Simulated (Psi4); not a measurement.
Psi4 1.11, B3LYP/def2-tzvp: Li(Me) ([Li][CH3]), 5 atoms. The geometry is a generated start, not checked to be a minimum at this level.

- task = gradient
- method = b3lyp
- basis = def2-tzvp
- memory = 7 GB
- scf_type = df (default)
- guess = auto, which took SAD (default)
- diis_max_vecs = 10 (default)
- scf_initial_accelerator = adiis (default)
- e_convergence = 1e-08 (default)
- d_convergence = 1e-08 (default)
- basis functions (reference run) = 63
- grid points (reference run) = 925493

```xyz
5

Li    -1.2491    -0.7499    -1.0477
C      0.0814     0.0525     0.0740
H      0.6653    -0.6794     0.6438
H     -0.3175     0.7454     0.8212
H      0.8199     0.6313    -0.4912
```
Charge 0, spin multiplicity 1.

Differences are taken against the run with dft_radial_points = 200, dft_spherical_points = 974, dft_pruning_scheme = none (default); no run here is proven converged. One run each, on a shared machine, so no times are given.

Settings tried, all else as in the reference:
- dft_radial_points = 25, dft_spherical_points = 50
- dft_radial_points = 35, dft_spherical_points = 110
- dft_radial_points = 75 (default), dft_spherical_points = 302 (default), dft_pruning_scheme = robust
- dft_radial_points = 150, dft_spherical_points = 770
- dft_radial_points = 99, dft_spherical_points = 590
- dft_radial_points = 99, dft_spherical_points = 590, dft_pruning_scheme = treutler
- dft_radial_points = 75 (default), dft_spherical_points = 302 (default), dft_pruning_scheme = treutler
- dft_radial_points = 75 (default), dft_spherical_points = 302 (default)
- dft_radial_points = 50, dft_spherical_points = 194
- dft_radial_points = 75 (default), dft_spherical_points = 434

**Question.** Sort the settings: which keep to the reference within 1.0 meV/atom in energy, 10 meV/Å in forces (largest component), and which don't?

**Answer.** Within it: dft_radial_points = 150, dft_spherical_points = 770; dft_radial_points = 99, dft_spherical_points = 590; dft_radial_points = 75 (default), dft_spherical_points = 434; dft_radial_points = 75 (default), dft_spherical_points = 302 (default), dft_pruning_scheme = robust; dft_radial_points = 75 (default), dft_spherical_points = 302 (default); dft_radial_points = 50, dft_spherical_points = 194; dft_radial_points = 35, dft_spherical_points = 110. Outside: dft_radial_points = 75 (default), dft_spherical_points = 302 (default), dft_pruning_scheme = treutler; dft_radial_points = 99, dft_spherical_points = 590, dft_pruning_scheme = treutler; dft_radial_points = 25, dft_spherical_points = 50.

| setting | grid points | energy against the reference | difference in forces (largest component) |
|---|---|---|---|
| the reference | 925493 | — | — |
| dft_radial_points = 150, dft_spherical_points = 770 | 552043 | under 0.001 meV/atom | 0.0014 meV/Å |
| dft_radial_points = 99, dft_spherical_points = 590 | 279855 | under 0.001 meV/atom | 0.016 meV/Å |
| dft_radial_points = 75 (default), dft_spherical_points = 434 | 156919 | under 0.001 meV/atom | 0.11 meV/Å |
| dft_radial_points = 75 (default), dft_spherical_points = 302 (default), dft_pruning_scheme = robust | 75344 | −0.011 meV/atom | 0.47 meV/Å |
| dft_radial_points = 75 (default), dft_spherical_points = 302 (default) | 109308 | −0.011 meV/atom | 0.48 meV/Å |
| dft_radial_points = 50, dft_spherical_points = 194 | 47415 | −0.016 meV/atom | 2.2 meV/Å |
| dft_radial_points = 35, dft_spherical_points = 110 | 18896 | −0.55 meV/atom | 5.3 meV/Å |
| dft_radial_points = 75 (default), dft_spherical_points = 302 (default), dft_pruning_scheme = treutler | 60824 | −0.10 meV/atom | 16 meV/Å |
| dft_radial_points = 99, dft_spherical_points = 590, dft_pruning_scheme = treutler | 148217 | −0.11 meV/atom | 17 meV/Å |
| dft_radial_points = 25, dft_spherical_points = 50 | 6113 | −2.6 meV/atom | 45 meV/Å |

Total energies are compared; such shifts often cancel in part in energy differences. The gradients leave out the derivatives of the grid weights. Also tried and not ranked: dft_radial_points = 99, dft_spherical_points = 590, dft_pruning_scheme = robust (same energy as a listed run). The tolerance is a choice made for this comparison.
